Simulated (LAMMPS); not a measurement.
MD of liquid Si at zero pressure, 1728 atoms, started from the melt; each row is its own run.

All values are model results, not measurements: classical MD, pair style tersoff, file SiCGe.tersoff (SiCGe.tersoff-Si(D)-Ge), run in LAMMPS.

```csv
T (K),volume (Å³/atom)
2110,20.626
2360,20.524
2700,20.445
```

**Question.** Fit a straight line, y = a + b x, to these rows (x is the first column, y the second) and predict the run at x = 2190.

**Answer.** Least squares gives a = 21.255 and b = -0.0003025. At x = 2190 the fit predicts 20.592 Å³/atom. The run itself gave 20.69 ± 0.03 Å³/atom, so the fit is 0.47 % low.

Caution (rows 2110; 2190): enthalpy drifts during the constant-pressure average: a transition or slow ageing. Their volumes may not be settled, so the fit's miss needn't show a curved equilibrium volume.

Caution: a run this short can hold a crystal over, or a liquid under, the potential's own melting point, which these runs don't give.
